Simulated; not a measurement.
We consider SbSI (Pnma, No. 62, 12 atoms in the cell; start mp-1095595), described by r²SCAN+rVV10 (plane waves, PAW).

Settings: plane-wave cutoff 560 eV, 4×4×8 k mesh (along the axes of the cell as run), Fermi–Dirac smearing 0.01 eV, scalar-relativistic PAW data made under PBE.

Cell (relaxed at this level):

```cif
data_I4S4Sb4
_chemical_formula_sum 'Sb4 S4 I4'
_space_group_name_H-M_alt 'P 1'
_space_group_IT_number 1
_cell_length_a 8.62902
_cell_length_b 10.23384
_cell_length_c 4.08805
_cell_angle_alpha 90.000
_cell_angle_beta 90.000
_cell_angle_gamma 90.000
loop_
_space_group_symop_operation_xyz
  'x, y, z'
loop_
_atom_site_label
_atom_site_type_symbol
_atom_site_fract_x
_atom_site_fract_y
_atom_site_fract_z
_atom_site_occupancy
Sb1 Sb 0.61746 0.37615 0.26981 1
Sb2 Sb 0.38254 0.62385 0.76981 1
Sb3 Sb 0.88254 0.87615 0.76981 1
Sb4 Sb 0.11746 0.12385 0.26981 1
S1 S 0.34585 0.45499 0.26976 1
S2 S 0.65415 0.54501 0.76976 1
S3 S 0.15415 0.95499 0.76976 1
S4 S 0.84585 0.04501 0.26976 1
I1 I 0.00914 0.67312 0.26974 1
I2 I 0.99086 0.32688 0.76974 1
I3 I 0.49086 0.17312 0.76974 1
I4 I 0.50914 0.82688 0.26974 1
```

### Question
Predict the band gap, smallest direct gap on the k points sampled and Γ–Γ gap.

### Answer

* **band gap**: 1.89 eV
* **smallest direct gap on the k points sampled**: 2.02 eV
* **Γ–Γ gap**: 2.39 eV

Spin–orbit coupling is not included.

The computed numbers hold no vibrational or temperature effects.

Cost on a shared machine: very roughly 6 core-minutes.

A start named mp-… is a Materials Project structure, which need not be a measured phase.
